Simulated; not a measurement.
## Pressure series in Mg3Sb2

The parent structure is Mg$_{3}$Sb$_{2}$ (space group P-3m1, No. 164; a = 4.596 Å, c = 7.272 Å).

Cell and atoms are relaxed at each pressure.

Calculations: PBE, without spin-orbit coupling.

```tsv
pressure (GPa)	volume per atom (Å³/atom)
-2	28.081
-1	27.292
0	26.603
0.3	26.418
0.7	26.178
1.5	25.734
3	24.986
7.5	?
10	22.496
```

Question: Fit the third-order Birch–Murnaghan form P(V) = (3B₀/2)[(V₀/V)^(7/3) − (V₀/V)^(5/3)]·[1 + (3/4)(B₀′ − 4)((V₀/V)^(2/3) − 1)] (squares taken in P) to the rows shown and predict the withheld row.

Answer: Least squares on the printed values gives V₀ = 26.608 Å³/atom, B₀ = 41.7 GPa, B₀′ = 4.2; this predicts 23.247 Å³/atom, and the run gives 23.253 Å³/atom, 0.006 higher.

Load acts through the strain it causes; cell and atoms are relaxed under it. Stability against distortions was not tested. Competing high-pressure phases were not computed. The final runs are not spin-polarised.
